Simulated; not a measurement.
For GeS2 (model structure, started from the CdCl2 type, R-3m, No. 166, 3 atoms in the cell), PBEsol (PAW) gives:

- lattice parameter a = 3.397 Å
- c axis length = 18.825 Å
- enthalpy of formation = -0.268 eV/atom

Task: What does PBE-D3(BJ) (PAW) give for the same quantities?

Result: 
- lattice constant a: 3.413 Å (rises by 0.5 %)
- lattice parameter c: 17.689 Å (falls by 6.0 %)
- formation enthalpy: -0.272 eV/atom (moves by -0.004 eV/atom)

Changes are worked out from the printed values.

Unless a cell is named, each level is at its own relaxed cell (PBEsol 20.90, PBE-D3(BJ) 19.83 Å³/atom).

The program's density-functional and Hartree–Fock values are scalar-relativistic unless marked +SOC, with PAW data made under PBE.

A model structure was made by putting elements into a prototype or built by hand; it is no filed structure, need not be a known phase, and can be a saddle point held by its symmetry.

The program is an electronic-structure code.
